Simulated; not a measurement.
**Al2Cu: response to strain**

Consider Al2Cu (space group I4/mcm, No. 140; a = 6.060 Å, c = 4.875 Å). Axes: x, y, z lie along a, b, c of the conventional cell.

Strains are applied to the cell and any free atomic positions relax; under biaxial strain the out-of-plane vector relaxes too.

The values are results of PBE (plane waves to 420 eV, PAW, no SOC), not measurements.

Candidates:
(a) uniaxial strain ε_yy = −5.61 %
(b) strain tensor (xx, yy, zz, yz, xz, xy) = (+1.71, −1.43, +0.92, +0.18, +0.38, +0.95) %
(c) biaxial strain −4.16 %, plane normal [001]
(d) tensor shear ε_xy = +0.82 %

Notes on the quantities. energy relative to the base: free energy F.

### Question
Order them by energy relative to the base, lowest first.

### Answer
(d) tensor shear ε_xy = +0.82 % (+0.5 meV/atom), (b) strain tensor (xx, yy, zz, yz, xz, xy) = (+1.71, −1.43, +0.92, +0.18, +0.38, +0.95) % (+3.5 meV/atom), (a) uniaxial strain ε_yy = −5.61 % (+26 meV/atom), (c) biaxial strain −4.16 %, plane normal [001] (+32 meV/atom)

All runs use a 12×12×12 k-mesh. Relaxations started from symmetric cells, and stability against distortions was not tested. No other phases were tried; the real material may already have changed phase under such loads. All final runs are without spin polarisation.

The program is a quantum-chemistry and plane-wave code.
